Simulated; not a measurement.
**Input and output of a self-consistent single point for CuI (F-43m, 2 atoms in the cell) (unnamed code)**

Level of theory: PBE, PAW files (plane waves; the unnamed code).

The input file:

Unnamed-code input:
```yaml
crystal:
  lattice:
    - [0.000000, 3.030748, 3.030748]
    - [3.030748, 0.000000, 3.030748]
    - [3.030748, 3.030748, 0.000000]
  atoms:
    - { symbol: Cu, position: [0.000000, 0.000000, 0.000000] }
    - { symbol: I, position: [0.250000, 0.250000, 0.250000] }
kpoints:
  mp_grid: { grid: [9, 9, 9] }
hamiltonian:
  xc: pbe
  pseudopotentials: { paw: { folder: ./paw }, kind: paw }
scf:
  occupations: { method: gaussian, width: 0.05 }
output:
  forces: true
  eigenvalues: true
  stress: true
```

Log, with long lists cut:

```
WARN basis.ecutwfc = 420 eV, the default
WARN dft: RAYON_NUM_THREADS=1 ignored (pool sized by the plan → 1); use --threads N
Pseudopotentials: kind: paw
Pseudopotential: Cu, paw, valence charge 19
Pseudopotential: I, paw, valence charge 17
Crystal: 2 atoms, lattice volume = 55.677 Å³
Basis set: ecut = 420 eV, 1067 PW (Γ), exchange–correlation on 60×60×60 points (8 copies of the dense FFT grid, shifted against one another)
Bands: 22, of which v1, the nominal top of the filled ones, is band 18 counted from 1 (17 counted from 0)
Symmetry: 24 space group operations
Space group: F-43m (ITA 216), of the structure as read, at distance tolerance 3.8e-5 Å
k-points: 35 of 729 (time reversal used)
Initial density: superposition of atomic densities (chi_scale 0.1, normalization cell, long waves kept (reshape's long-wave potential 0.00 eV rms))
Initial wavefunctions: pseudopotential atomic-orbital guess
Eigensolver: davidson
Functional: x = pbe(κ = 0.804, μ = 0.2195149727645171), c = pbe(β = 0.06672455060314922)
SCF iter   1: F=—  HF=-14139.528063 eV  |F-HF|=—  |Δ(HF+E_count)|=         —  Δρ=8.68e-2  dr2=4.01e0  ethr=3.10e-3  ⟨swp⟩=6.5  Hψ=3764  notcnv=0
all-band conjugate gradients solve this SCF's bands
preconditioner: auto → none
SCF iter   2: F=—  HF=-14139.853775 eV  |F-HF|=—  |Δ(HF+E_count)|=   3.26e-1  Δρ=1.65e-1  dr2=9.41e0  ethr=3.10e-3  ⟨swp⟩=4.0  Hψ=2184  notcnv=0  recentre
SCF iter   3: F=—  HF=-14138.581213 eV  |F-HF|=—  |Δ(HF+E_count)|=    1.27e0  Δρ=3.48e-2  dr2=6.00e-1  ethr=3.10e-3  ⟨swp⟩=3.0  Hψ=1962  notcnv=0
SCF iter   4: F=—  HF=-14138.458361 eV  |F-HF|=—  |Δ(HF+E_count)|=   1.23e-1  Δρ=8.05e-3  dr2=1.55e-2  ethr=1.67e-3  ⟨swp⟩=2.9  Hψ=1449  notcnv=0
SCF iter   5: F=—  HF=-14138.481788 eV  |F-HF|=—  |Δ(HF+E_count)|=   2.34e-2  Δρ=7.69e-3  dr2=2.08e-2  ethr=4.31e-5  ⟨swp⟩=2.0  Hψ=1450  notcnv=0
SCF iter   6: F=—  HF=-14138.480285 eV  |F-HF|=—  |Δ(HF+E_count)|=   1.50e-3  Δρ=1.37e-3  dr2=4.51e-4  ethr=4.31e-5  ⟨swp⟩=2.0  Hψ=1084  notcnv=0
SCF iter   7: F=—  HF=-14138.480258 eV  |F-HF|=—  |Δ(HF+E_count)|=   2.71e-5  Δρ=4.83e-4  dr2=6.53e-5  ethr=1.25e-6  ⟨swp⟩=2.5  Hψ=1207  notcnv=0
SCF iter   8: F=—  HF=-14138.480245 eV  |F-HF|=—  |Δ(HF+E_count)|=   1.23e-5  Δρ=1.19e-4  dr2=5.45e-6  ethr=1.81e-7  ⟨swp⟩=2.2  Hψ=1025  notcnv=0
SCF iter   9: F=-14138.480244 eV  HF=-14138.480244 eV  |F-HF|=3.27e-9  |Δ(HF+E_count)|=   8.49e-7  Δρ=3.83e-6  dr2=7.54e-9  ethr=2.78e-10  ⟨swp⟩=5.1  Hψ=4158  notcnv=0
SCF 1 converged in 9 iterations: F = -14138.480244 eV  dr2 = 7.54e-9
SCF converged after 9 iterations
Free energy (F): -14138.480244 eV
Harris-Foulkes:  -14138.480244 eV  (|F-HF|=3.27e-9)
Internal energy: -14138.480244 eV  (E = F + TS)
E sigma→0 (E₀):  -14138.480244 eV
Fermi energy:    8.709744 eV
--- Per-component energies (eV) ---
  E_band       = -867.839024
  E_kinetic    = 419.634635
  E_local      = -8254.901563  (includes V_loc(G=0)·N_el)
  E_nonlocal   = 1018.214118
  E_hartree    = 3616.348167
  E_xc         = -174.808713
  E_vxc        = -197.382970  (∫ρ·V_xc dr)
  E_paw        = -6607.803281  (= ΣΔE_a)
  E_vpaw       = -1086.097006  (= ΣTr[D̂ρ^β])
  E_aug_tail   = -0.001416  (compensation charges beyond the density's cutoff)
  E_ewald      = -4155.162190
  E_smearing   = -0.000000  (= −TS)
  E_closure    = -0.000000  (closes the sum)
  Σ components = -14138.480244   (vs F -14138.480244, Δ=0.00e0)
--- Forces (eV/Å), atoms counted from 1 ---
  atom   1  Cu     0.00000000     0.00000000     0.00000000
  atom   2  I     -0.00000000    -0.00000000     0.00000000
  max |Σ_I F_I| component: 9.48e-17 eV/Å
--- Stress (GPa, compression-positive) ---
        0.318415       0.000000      -0.000000
       -0.000000       0.318415       0.000000
       -0.000000       0.000000       0.318415
  P = ⅓ Tr σ = 0.3184 GPa (3.184 kbar)
  The stress holds the Pulay correction. Without it, at fixed plane waves, as pw.x and ABINIT print it: P = 0.2560 GPa
--- Band table (eV; the first three rows and the last of 35) ---
  k-point 0: bands = ["-103.3340", "-60.7473", "-60.7473", "-60.7473", "-37.5990", "-37.5990", "-37.5990", "-37.5942", "-37.5942", "-5.8857", "4.4921", "4.4921", "4.4921", "6.2974", "6.2974", "8.1484", "8.1484", "8.1484", "9.2687", "13.0238", [...]
  k-point 1: bands = ["-103.3341", "-60.7473", "-60.7473", "-60.7473", "-37.5990", "-37.5990", "-37.5990", "-37.5942", "-37.5942", "-5.8281", "4.2537", "4.4965", "4.4965", "6.2922", "6.2922", "7.6156", "8.0552", "8.0552", "9.8682", "12.9262", [...]
  k-point 2: bands = ["-103.3341", "-60.7473", "-60.7473", "-60.7473", "-37.5990", "-37.5989", "-37.5989", "-37.5942", "-37.5942", "-5.6751", "3.6601", "4.5057", "4.5057", "6.2873", "6.2873", "6.9969", "7.8376", "7.8376", "10.3714", "13.3632", [...]
  k-point 34: bands = ["-103.3341", "-60.7474", "-60.7473", "-60.7473", "-37.5989", "-37.5987", "-37.5984", "-37.5942", "-37.5940", "-5.1582", "2.9871", "3.6527", "4.3214", "6.2213", "6.2674", "6.4164", "6.5590", "6.9174", "12.4623", "12.7281", [...]
```

The run converged in 9 iterations.

The starting cell has typed, rounded lattice constants, without a prior relaxation at this level. Its lattice was rescaled by a random factor within 2.5 % of one. Spin-orbit coupling is off. The unnamed code's pressure includes its estimate of the finite-basis (Pulay) stress.
